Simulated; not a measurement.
Consider SnSe₂ in the CdI2 type structure (space group P-3m1, No. 164; a = 3.826 Å, c = 6.231 Å; layered, stacked along the Cartesian z axis).

Level of theory: r2SCAN+rVV10 (PAW; 500 eV plane waves; without spin-orbit coupling).

Before the change:

The gap between the host's bands is 0.92 eV and the gap character is indirect, K–Γ (71 % along) → k = (0, 0.444, 0.300) in the run's primitive reciprocal basis.

Now apply this change: 0.790 holes added to each cell, a density of 1.0×10^22 cm⁻³, with a uniform compensating background at fixed cell, with the atoms relaxed, and a 300 K Fermi–Dirac width.

Problem. What happens to the Fermi level from band edge?

Solution. The Fermi level relative to the doped band's edge (positive inside the band; to 0.05 eV) comes out as +0.35 eV.

Problem. How does this affect the gap between the host's bands?

Solution. The gap between the host's bands stays nearly the same, 0.92 eV before and 0.93 eV after. The difference is within what the k-mesh alone does: the undoped gap is 0.94 eV on a 10×10×6 mesh and 0.92 eV on the 18×18×10 mesh used here.

Problem. What does the calculation give for the gap character after the change?

Solution. The gap character goes from indirect, K–Γ (71 % along) → k = (0, 0.444, 0.300) in the run's primitive reciprocal basis to indirect, k = (0, 0.167, -0.100) in the run's primitive reciprocal basis → k = (0, 0.444, 0.400) in the run's primitive reciprocal basis. Edges off the band path are found on the 18×18×10 mesh, so the conduction edge's move by one mesh step is not resolved.

Carriers are added with a uniform compensating background; total energy and stress of such cells depend on the potential's zero and are not compared; many-body gap narrowing is missing at this level. No phonon test of stability was made.
